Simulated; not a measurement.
**C, alloy series**

Take C in the diamond structure (space group Fd-3m, No. 227; a = 3.554 Å) as the base.

The other end (x = 1) is B in the diamond structure (space group Fd-3m, No. 227): 8.20 Å³/atom, gap zero. This form of B is hypothetical: boron's stable forms are built of icosahedra.

B replaces a fraction x of C; each row is one arrangement (x, atoms in the cell, starting space group or random), fully relaxed.

Computed with PBEsol, PAW, 420 eV (without spin-orbit coupling).

Notes on the quantities. mixing energy: energy per atom against the linear interpolation between the two diamond-structure ends (to 0.01 eV only: unlike meshes or grids), so a negative value does not show stability against diamond and real boron; deviation of the volume from the linear: against the linear (Vegard-type) interpolation.

```csv
case,density,mixing energy,deviation of the volume from the linear
base,3.55 g/cm³,–,–
"x(B) = 0.333, 6 atoms, P-3m1",3.12 g/cm³,-0.13 eV/atom,-4.4 %
"x(B) = 0.375, 8 atoms, Cm",3.14 g/cm³,-0.12 eV/atom,-7.1 %
"x(B) = 0.5, 6 atoms, I-4m2",2.92 g/cm³,-0.19 eV/atom,-5.8 %
"x(B) = 0.5, 4 atoms, R-3m",2.54 g/cm³,-0.09 eV/atom,+8.1 %
"x(B) = 0.625, 8 atoms, Cm",2.93 g/cm³,-0.34 eV/atom,-11.6 %
"x(B) = 0.667, 6 atoms, P-3m1",2.71 g/cm³,-0.05 eV/atom,-6.3 %
"x(B) = 0.75, 8 atoms, P-4m2",2.73 g/cm³,-0.29 eV/atom,-10.3 %
```

The k-mesh was thinned below the usual density for a cell of low symmetry. These are small ordered cells, not random alloys; other orderings at the same x differ. Relaxations keep the symmetry of their start, so a distortion to a lower symmetry is not found. Even so, some cells relax far from the diamond network they start in: in the R-3m cell the B–B bonds along the axis open, and the P-4m2 cell shrinks in the plane from a = 2.77 to 2.37 Å and lengthens along c. Their volumes and energies are not those of a diamond-type alloy. All runs are without spin polarisation, also those of the cells with an odd electron count (B3C5, B5C3 and the I-4m2 cell of BC).
